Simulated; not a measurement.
The parent structure is Mg₂Sn (space group Fm-3m, No. 225; a = 6.6638 Å; relaxed with 0.1 eV smearing). Axes: x, y, z lie along the cube axes.

Structures relaxed with DFT with LDA, PAW potentials and a 420 eV plane-wave cutoff, no SOC.

Base:

Simulated powder pattern, Cu Kα1, λ = 1.54056 Å (kinematic, ideal powder, no thermal factors, no anomalous dispersion; the 14 strongest lines at most, above 2 %, up to 2θ = 90°):

| 2θ (°) | I/Imax (%) | hkl |
|---|---|---|
| 23.10 | 100 | (111) |
| 26.73 | 16 | (200) |
| 38.17 | 83 | (220) |
| 45.09 | 50 | (311) |
| 47.21 | 4.7 | (222) |
| 55.08 | 14 | (400) |
| 60.51 | 20 | (331) |
| 62.25 | 6.2 | (420) |
| 68.98 | 27 | (422) |
| 73.83 | 15 | (511) |
| 81.67 | 8.4 | (440) |
| 86.29 | 15 | (531) |
| 87.82 | 3.3 | (442) |

After one change:

Simulated powder pattern, Cu Kα1, λ = 1.54056 Å (kinematic, ideal powder, no thermal factors, no anomalous dispersion; the 14 strongest lines at most, above 2 %, up to 2θ = 90°):

| 2θ (°) | I/Imax (%) |
|---|---|
| 23.42 | 100 |
| 26.14 | 6.0 |
| 27.58 | 11 |
| 38.36 | 56 |
| 39.39 | 26 |
| 44.52 | 18 |
| 46.34 | 32 |
| 56.94 | 8.6 |
| 60.93 | 14 |
| 62.41 | 6.4 |
| 68.68 | 9.6 |
| 70.75 | 17 |
| 76.35 | 7.0 |
| 82.16 | 5.7 |

Q: Which of these changes matches the shifts?
(A) biaxial strain −1.00 %, plane normal [001], relaxed out of plane
(B) biaxial strain −2.50 %, plane normal [001], relaxed out of plane
(C) biaxial strain +1.00 %, plane normal [001], relaxed out of plane
(D) biaxial strain −3.00 %, plane normal [001], relaxed out of plane

A: D, biaxial strain −3.00 %, plane normal [001], relaxed out of plane. Its volume per atom is 23.72 Å³ against 24.66 Å³, and its space group is I4/mmm (No. 139).

Stability against distortions was not tested.
